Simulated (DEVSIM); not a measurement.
Structure: W/Ta2O5/n-GaAs capacitor, at 300 K.

```csv
layer (left to right),material,thickness (nm),Nd (cm⁻³)
1,Ta2O5,12.0,-
2,GaAs,2800,5.2e16
```

Metal gate on the left, work function 4.6 eV. Fixed charge at the semiconductor interface -5.1e10 cm⁻² (in units of +e); no interface traps.

Constants are typed, rounded textbook-type inputs, not results; the design itself was drawn at random and stands for no fabricated device. Values at 300 K.

| parameter | Ta2O5 | GaAs |
|---|---|---|
| gap (eV) | 4.4 | 1.424 |
| affinity (eV) | 3.3 | 4.07 |
| permittivity | 24 | 12.9 |
| Nc (cm⁻³) | - | 4.7e17 |
| Nv (cm⁻³) | - | 9e18 |

DEVSIM, 1D Poisson equation in equilibrium, Boltzmann statistics, complete ionisation; no quantum confinement or tunnelling. Metal contacts follow the ideal Schottky-Mott rule: no Fermi-level pinning, no interface dipoles.

The interface trap density was swept, all else fixed.

```json
[
 {"interface trap density (cm^-2 eV^-1)": "0", "threshold voltage (band bending 2φF) (V)": "-0.84", "flat-band voltage (V)": "0.48", "minimum of the low-frequency capacitance (μF/cm²)": "0.0646"},
 {"interface trap density (cm^-2 eV^-1)": "1e10", "threshold voltage (band bending 2φF) (V)": "-0.84", "flat-band voltage (V)": "0.48", "minimum of the low-frequency capacitance (μF/cm²)": "0.0660"},
 {"interface trap density (cm^-2 eV^-1)": "1e11", "threshold voltage (band bending 2φF) (V)": "-0.85", "flat-band voltage (V)": "0.48", "minimum of the low-frequency capacitance (μF/cm²)": "0.0794"},
 {"interface trap density (cm^-2 eV^-1)": "3e11", "threshold voltage (band bending 2φF) (V)": "-0.86", "flat-band voltage (V)": "0.50", "minimum of the low-frequency capacitance (μF/cm²)": "0.108"},
 {"interface trap density (cm^-2 eV^-1)": "1e12", "threshold voltage (band bending 2φF) (V)": "-0.90", "flat-band voltage (V)": "0.54", "minimum of the low-frequency capacitance (μF/cm²)": "0.202"},
 {"interface trap density (cm^-2 eV^-1)": "2e12", "threshold voltage (band bending 2φF) (V)": "-0.95", "flat-band voltage (V)": "0.60", "minimum of the low-frequency capacitance (μF/cm²)": "0.318"}
]
```

From the first row to the last the threshold voltage (band bending 2φF) goes from -0.84 to -0.95. From the first row to the last the flat-band voltage goes from 0.48 to 0.60.
